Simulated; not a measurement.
CsPbCl3, response to strain

The parent structure is CsPbCl3 in the cubic perovskite structure (space group Pm-3m, No. 221; a = 5.6188 Å). Axes: x, y, z lie along the cube axes.

Strains are applied to the cell and any free atomic positions relax; under biaxial strain the out-of-plane vector relaxes too.

Level of theory: PBEsol/PAW, no SOC.

| biaxial strain, plane normal [111], relaxed out of plane (%) | out-of-plane strain (%) |
|---|---|
| -2.5 | 3.59 |
| -2 | 2.86 |
| -1.5 | 2.11 |
| -1 | ? |
| -0.5 | 0.70 |
| 0 | 0.00 |

Fit ε⊥ = −νε + γε² (strains in %) to the rows shown and predict the withheld row.

Least squares on the printed values gives ν = 1.38 (the biaxial Poisson response) and γ = 0.024 (largest residual 0.01 %); this predicts 1.40 %, and the run gives 1.40 %, in agreement.

Stability against distortions was not tested. Many cubic perovskites are stable only at high temperature; tilts and polar distortions were not tested. This is not the structure that CsPbCl3 has at room temperature and ambient pressure.
